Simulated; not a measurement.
**PbTe (within 0.1 Å of P6₃/mmc, No. 194, 8 atoms in the cell; start mp-2517816; NiAs-type structure at zero pressure, not the rocksalt ground state)**

Computed with r²SCAN (PAW).

Numerical settings: plane-wave cutoff 560 eV, 4×8×4 k mesh (along the axes of the cell as run), Fermi–Dirac smearing 0.01 eV, scalar-relativistic PAW data made under PBE.

Cell (relaxed at this level):

```
PbTe
1.0
    7.92801     0.00000     0.00000
    0.00000     4.54292     0.00000
    0.00000     0.00000     7.86927
Te Pb
4 4
Direct
  0.25034   0.75000   0.08333
  0.74966   0.25000   0.91667
  0.24966   0.25000   0.58333
  0.75034   0.75000   0.41667
  0.00028   0.75000   0.74969
  0.99972   0.25000   0.25031
  0.49972   0.25000   0.24969
  0.50028   0.75000   0.75031
```

For PbTe (within 0.1 Å of P6₃/mmc, No. 194, 8 atoms in the cell; start mp-2517816; NiAs-type structure), the band gap comes out as 0.38 eV and the smallest direct gap on the k points sampled is 0.47 eV.

Spin–orbit coupling is not included; with these elements it can move the gap by several tenths of an eV or more.

A start named mp-… is a Materials Project structure, which need not be a measured phase.

The program is a first-principles code.
